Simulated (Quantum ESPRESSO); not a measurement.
Quantum ESPRESSO run on a (100) slab of TePb (cut from a parent of space group no. 225; 8 atoms in the cell): self-consistent single point.

Level of theory: PBE-D3(BJ), GBRV 1.5 ultrasoft (PBE) pseudopotentials (plane waves; Quantum ESPRESSO 7.5).

```
CELL_PARAMETERS angstrom
      4.69513     0.00000     0.00000
      0.00000     4.69513     0.00000
      0.00000     0.00000    21.81270
ATOMIC_POSITIONS crystal
  Pb 0.00000 0.00000 0.27507
  Pb 0.50000 0.50000 0.42502
  Pb 0.00000 0.00000 0.57498
  Pb 0.50000 0.50000 0.72493
  Te 0.00000 0.00000 0.42502
  Te 0.50000 0.50000 0.27507
  Te 0.00000 0.00000 0.72493
  Te 0.50000 0.50000 0.57498
```

Reference input (self-consistent single point, DFT, PBE, plane waves, GBRV 1.5 ultrasoft (PBE) pseudopotentials): ecutwfc = 40 Ry; ecutrho = 200 Ry; occupations = smearing; smearing = mp; degauss = 0.019992 Ry; mixing_mode = local-TF; potentials = {Pb: pb_pbe_v1.uspp.F.UPF, Te: te_pbe_v1.uspp.F.UPF}; K_POINTS = automatic 7 7 1 0 0 0; tefield = true; dipfield = true; edir = 3; emaxpos = 0.97. This run's input differs from it in these lines:

```diff
@@ -20,2 +20,5 @@
   degauss = 0.019992
+  vdw_corr = 'grimme-d3'
+  dftd3_version = 4
+  dftd3_threebody = .false.
   edir = 3
```

The program printed (abridged):

```
     Self-consistent Calculation

     iteration #  1     ecut=    40.00 Ry     beta= 0.30

     Threshold (ethr) on eigenvalues was too large:
     Diagonalizing with lowered threshold

     negative rho (up, down):  6.141E-02 0.000E+00

     Adding external electric field

     Computed dipole along edir(3) :
        Dipole                0.0037 Ry au,          0.0094 Debye
        Dipole field          0.0000 Ry au,

        Potential amp.       -0.0011 Ry
        Total length         39.1590 bohr

     total energy              =    -763.04184515 Ry
     estimated scf accuracy    <       0.24345415 Ry

   [... lines left out ...]
        Dipole field          0.0000 Ry au,

        Potential amp.       -0.0000 Ry
        Total length         39.1590 bohr

     total energy              =    -763.00661260 Ry
     estimated scf accuracy    <          1.3E-10 Ry

     iteration # 24     ecut=    40.00 Ry     beta= 0.30

     negative rho (up, down):  6.291E-02 0.000E+00

     Adding external electric field

     Computed dipole along edir(3) :
        Dipole                0.0000 Ry au,          0.0001 Debye
        Dipole field          0.0000 Ry au,

        Potential amp.       -0.0000 Ry
        Total length         39.1590 bohr
     End of self-consistent calculation

     the Fermi energy is     2.6009 ev

!    total energy              =    -763.00661260 Ry
     estimated scf accuracy    <          2.2E-11 Ry
     smearing contrib. (-TS)   =       0.00013512 Ry
     internal energy E=F+TS    =    -763.00674772 Ry

     DFT-D3 Dispersion         =      -0.18660645 Ry
     electric field correction =       0.00000000 Ry

     convergence has been achieved in  24 iterations

     negative rho (up, down):  6.291E-02 0.000E+00

     Forces acting on atoms (cartesian axes, Ry/au):

     atom    1 type  1   force =    -0.00000001    0.00000001    0.02109147
     atom    2 type  1   force =     0.00000005    0.00000001   -0.01476332
     atom    3 type  1   force =    -0.00000026   -0.00000006    0.01476655
     atom    4 type  1   force =     0.00000018   -0.00000009   -0.02110126
     atom    5 type  2   force =     0.00000000    0.00000003   -0.01456474
     atom    6 type  2   force =     0.00000001    0.00000004    0.00582180
     atom    7 type  2   force =     0.00000002    0.00000004   -0.00581861
     atom    8 type  2   force =     0.00000001    0.00000004    0.01456811

     Total force =     0.042641     Total SCF correction =     0.000024

   JOB DONE.
```

The run converged in 24 iterations. Against the reference run the largest force goes from 0.475 to 0.543 eV/Å and the gap on the mesh stays at 1.251 eV. The 7 7 1 mesh misses the zone-edge points (1/2, 0) and (0, 1/2), onto which the band edges of bulk PbTe at L project, so the slab's true gap at this level is probably smaller.

The starting cell comes from a database of computed structures (which also holds hypothetical and non-ambient phases and stackings), without a prior relaxation at this level. The slab is cut from that crystal, and its faces are unrelaxed. Its lattice was rescaled in the plane by a random factor within 2.5 % of one. Spin-orbit coupling is off. Spin polarisation is off, though cut faces can carry moments; a gap of a slab can lie between surface states.

Cost on one core of a shared machine: roughly 10 min.
